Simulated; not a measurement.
The parent structure is WO₃ (space group Pbcm, No. 57; a cell from a computed database, its experimental status unchecked).

```yaml
crystal:
  lattice:
    - [3.88590, 0.00000, 0.00000]
    - [0.00000, 7.65675, 0.00000]
    - [0.00000, 0.00000, 7.47658]
  atoms:
    - { symbol: W, position: [0.94380, 0.97280, 0.75000] }
    - { symbol: W, position: [0.05620, 0.02720, 0.25000] }
    - { symbol: W, position: [0.94380, 0.52720, 0.25000] }
    - { symbol: W, position: [0.05620, 0.47280, 0.75000] }
    - { symbol: O, position: [0.99393, 0.75951, 0.25000] }
    - { symbol: O, position: [0.00607, 0.24049, 0.75000] }
    - { symbol: O, position: [0.99393, 0.74049, 0.75000] }
    - { symbol: O, position: [0.00607, 0.25951, 0.25000] }
    - { symbol: O, position: [0.51085, 0.01163, 0.25000] }
    - { symbol: O, position: [0.48915, 0.98837, 0.75000] }
    - { symbol: O, position: [0.51085, 0.48837, 0.75000] }
    - { symbol: O, position: [0.48915, 0.51163, 0.25000] }
    - { symbol: O, position: [0.00000, 0.00000, 0.50000] }
    - { symbol: O, position: [0.00000, 0.00000, 0.00000] }
    - { symbol: O, position: [0.00000, 0.50000, 0.50000] }
    - { symbol: O, position: [0.00000, 0.50000, 0.00000] }
```

Cartesian axes are those of the cell as printed.

Computed with PBEsol (PAW; 420 eV plane waves; spin-orbit coupling left out).

Before the change:

| Quantity | Value |
|---|---|
| Smallest direct gap | 1.20 eV |
| Electron mass | 2.5 mₑ along a, 0.29 mₑ along b, 0.19 mₑ along c (at Γ) |

Modification: a pure shear with ε_yz = ε_zy = 0.0137; the atoms relax in the strained cell.

Problem. What happens to the smallest direct gap?

Solution. The smallest direct gap drops by 0.01 eV to 1.19 eV.

Problem. Estimate the effect on the stress.

Solution. The stress (xx, yy, zz, yz, xz, xy; compression positive) comes out as (-0.01, 0.03, 0.01, -1.89, 0.00, 0.00) GPa.

Problem. How does this affect the electron mass?

Solution. The electron mass stays the same to two figures: 2.5 mₑ along x, 0.29 mₑ along y, 0.19 mₑ along z (at Γ).

Spin-orbit coupling, missing from the scalar runs, can matter with W. Effective masses come from finite differences of ±0.01 Å⁻¹. Whether these cells are dynamically stable was not tested.
